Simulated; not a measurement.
A structure of In-slab on MoSSe (a run towards one local minimum of the spacing) (MoSSe trigonal-prismatic (1H); facing atoms over hollows or bridges; layers strained to one cell) off equilibrium:

```xyz
7
Lattice="3.2171 0.0000 0.0000 -1.6086 2.7861 0.0000 0.0000 0.0000 32.2910" Properties=species:S:1:pos:R:3 pbc="T T T"
S      1.6086     0.9287     9.0000
Mo     0.0000     1.8574    10.5300
Se     1.6086     0.9287    12.2500
In     0.0000     1.8574    15.1500
In     1.6086     0.9287    17.8636
In     0.0000     0.0000    20.5771
In     0.0000     1.8574    23.2906
```

The numbers are results of PBE+D3(BJ) (plane waves to 420 eV, PAW), not measurements. Scalar-relativistic, without spin–orbit coupling; the runs are not spin-polarised. Its k-point mesh 15×15×1, Fermi–Dirac width 0.05 eV. A dipole correction is on.

What forces act on the atoms (eV/Å, in the order given)?


```csv
atom,Fx,Fy,Fz
S1,0.000,0.000,-0.036
Mo2,0.000,0.000,0.028
Se3,0.000,0.000,-0.079
In4,0.000,0.000,-0.021
In5,0.000,0.000,0.182
In6,0.000,0.000,-0.171
In7,0.000,0.000,0.096
```
